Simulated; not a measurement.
Worked example: self-consistent single point of FeNi3 (Pm-3m, 4 atoms in the cell) in the unnamed code.

Method of the run: PBEsol, default PAW files made with PBE (plane waves; the unnamed code).

```
CELL_PARAMETERS angstrom
      3.56869     0.00000     0.00000
      0.00000     3.56869     0.00000
      0.00000     0.00000     3.56869
ATOMIC_POSITIONS crystal
  Fe 0.00000 0.00000 0.00000
  Ni 0.00000 0.50000 0.50000
  Ni 0.50000 0.00000 0.50000
  Ni 0.50000 0.50000 0.00000
```
Moments meant for the start (each program seeds them in its own way; μB, in the order of the atoms Fe Ni Ni Ni): 4.0 2.0 2.0 2.0.

Reference input (self-consistent single point, DFT, PBE, plane waves, default PAW files): kpoints.mp_grid.grid = 9 9 9; hamiltonian.xc = pbe; hamiltonian.pseudopotentials = {kind: paw} (the program's default PAW files); magnetization.spin_polarized = true; scf.occupations.method = fermi_dirac; scf.occupations.width = 0.136 eV. This run's input differs from it in these lines:

Unnamed-code input:
```diff
@@ -13,3 +13,3 @@
 hamiltonian:
-  xc: pbe
+  xc: pbesol
   pseudopotentials: { kind: paw }
```

Output (repeated stretches shortened):

```
SCF iter   1: F=—  HF=-21862.967547 eV  |F-HF|=—  |Δ(HF+E_count)|=         —  Δρ=1.67e-1 (↑1.67e-1 ↓7.26e-2)  dr2=3.75e0  dr2_m=5.51e0  M=5.675 μB ∫|m|=5.974 μB  β_m=0.30  ethr=3.10e-3  ⟨swp⟩=6.0  Hψ=10986  notcnv=0  defer=12
Mixer restart at iter 1: flushing history
all-band conjugate gradients solve this SCF's bands
preconditioner: auto → Kerker (q_TF=auto, 2.932 Å⁻¹)
   [... lines left out ...]
SCF iter  12: F=—  HF=-21864.065597 eV  |F-HF|=—  |Δ(HF+E_count)|=   5.03e-9  Δρ=6.77e-6 (↑3.32e-6 ↓6.77e-6)  dr2=3.53e-8  dr2_m=1.50e-9  M=4.779 μB ∫|m|=5.233 μB  β_m=0.93  ethr=3.17e-10  ⟨swp⟩=2.1  Hψ=4591  notcnv=0  defer=219
SCF iter  13: F=-21864.065597 eV  HF=-21864.065597 eV  |F-HF|=2.68e-8  |Δ(HF+E_count)|=   4.35e-9  Δρ=6.39e-6 (↑2.72e-6 ↓6.39e-6)  dr2=2.72e-8  dr2_m=1.92e-9  M=4.779 μB ∫|m|=5.233 μB  ethr=5.05e-11  ⟨swp⟩=7.4  Hψ=13853  notcnv=0
SCF 1 converged in 13 iterations: F = -21864.065597 eV  dr2 = 2.72e-8
Magnetization: 4.7785 μB (37.3893 up, 32.6107 down)
Absolute magnetization: 5.2362 μB (∫|ρ↑−ρ↓|, with the PAW one-centre terms)
Spin contamination: 0.1094 ħ² per cell (⟨S²⟩ above its minimum at these occupations)
Per-site moments (μB) at R_I (Å): [(2.894698187601712, 1.0409218958625974), (0.673758069968922, 1.0409218958625974), (0.673758069968921, 1.0409218958625974), (0.6737580699689218, 1.0409218958625974)]
Free energy (F): -21864.065597 eV
Internal energy: -21863.848054 eV  (E = F + TS)
E sigma→0 (E₀):  -21863.956825 eV
Entropy (-TS):   -0.217543 eV (-54.386 meV/atom)
Fermi energy:    17.615212 eV
--- Forces (eV/Å), atoms counted from 1 ---
  atom   1  Fe    -0.00000000    -0.00000000    -0.00000000
   [... zero for the other atoms too ...]
--- Stress (GPa, compression-positive) ---
      -12.749450       0.000000       0.000000
       -0.000000     -12.749450       0.000000
        0.000000       0.000000     -12.749450
  P = ⅓ Tr σ = -12.7494 GPa (-127.494 kbar)
  The stress holds the Pulay correction. Without it, at fixed plane waves, as pw.x and ABINIT print it: P = -12.8118 GPa
```

The run converged in 13 iterations. Against the reference run the pressure goes from -3.59 to -12.75 GPa and the size of the net moment hardly changes (1.20 to 1.19 μB/atom).

The starting cell comes from a database of computed structures (which also holds hypothetical and non-ambient phases and stackings), without a prior relaxation at this level. Its lattice was rescaled by a random factor within 2.5 % of one. The magnetic order is the one reached from the typed start; others were not searched systematically. With a pressure of about -13 GPa the cell is away from its equilibrium volume at this level. The unnamed code's pressure includes its estimate of the finite-basis (Pulay) stress.
